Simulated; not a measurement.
Start of a relaxation of a one-dimensional BeTe body, 8 atoms a period:

```xyz
8
Lattice="14.0000 0.0000 0.0000 0.0000 14.0000 0.0000 0.0000 0.0000 5.1072" Properties=species:S:1:pos:R:3 pbc="T T T"
Be     5.7232     5.7232     0.0000
Te     5.7232     5.7232     2.5536
Te     5.7232     8.2768     0.0000
Be     5.7232     8.2768     2.5536
Te     8.2768     5.7232     0.0000
Be     8.2768     5.7232     2.5536
Be     8.2768     8.2768     0.0000
Te     8.2768     8.2768     2.5536
```

Level of theory: PBE (plane waves to 420 eV, PAW). Mesh 1×1×60. No spin polarisation. Periodic along z alone, with about 11 Å of vacuum beside it. A hypothetical model. Values not marked SOC lack spin–orbit coupling. Fermi–Dirac width 0.02 eV. Atoms and the period are free, but the symmetry of the start is kept, so a less symmetric shape could lie lower.

Q: What does it relax into, and how much energy is released?

A: The free energy falls by 2.451 eV a period.

```xyz
8
Lattice="14.0000 0.0000 0.0000 0.0000 14.0000 0.0000 0.0000 0.0000 4.3875" Properties=species:S:1:pos:R:3 pbc="T T T"
Be     6.1609     6.1609     0.0000
Te     5.3897     5.3897     2.1937
Te     5.3897     8.6103     0.0000
Be     6.1609     7.8391     2.1937
Te     8.6103     5.3897     0.0000
Be     7.8391     6.1609     2.1937
Be     7.8391     7.8391     0.0000
Te     8.6103     8.6103     2.1937
```
